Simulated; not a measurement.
# Element substitutions in NaCl

Consider NaCl in the rock salt structure (space group Fm-3m, No. 225).

```
CELL_PARAMETERS angstrom
      0.00000     2.84789     2.84789
      2.84789     0.00000     2.84789
      2.84789     2.84789     0.00000
ATOMIC_POSITIONS crystal
  Na 0.00000 0.00000 0.00000
  Cl 0.50000 0.50000 0.50000
```

Each row replaces one element on all its sites; cell and atoms are relaxed.

All numbers come from PBE (plane waves to 420 eV, PAW, scalar-relativistic without spin-orbit coupling).

| change | electron mass | width of the top valence band | band gap |
|---|---|---|---|
| base | 0.40 mₑ (at Γ) | 0.71 eV | 5.00 eV |
| Na → Li | 0.47 mₑ (at Γ) | 1.08 eV | 6.26 eV |
| Na → Al | [?] | [?] | 0.61 eV |
| Cl → I | 0.27 mₑ (at Γ) | 0.89 eV | 3.58 eV |

Complete the table.


- Na → Al, electron mass: 0.11 mₑ along k, 0.40 mₑ across (at L)
- Na → Al, width of the top valence band: 3.68 eV

With I present, leaving out spin-orbit coupling can change the band edges. Masses are band curvatures over ±0.01 Å⁻¹ around the edge. Along k means along the line from Γ to the band edge. No phonon test of stability was made. As relaxed here, AlCl is a hypothetical phase, not in the database extracts checked.

The program is an electronic-structure code.
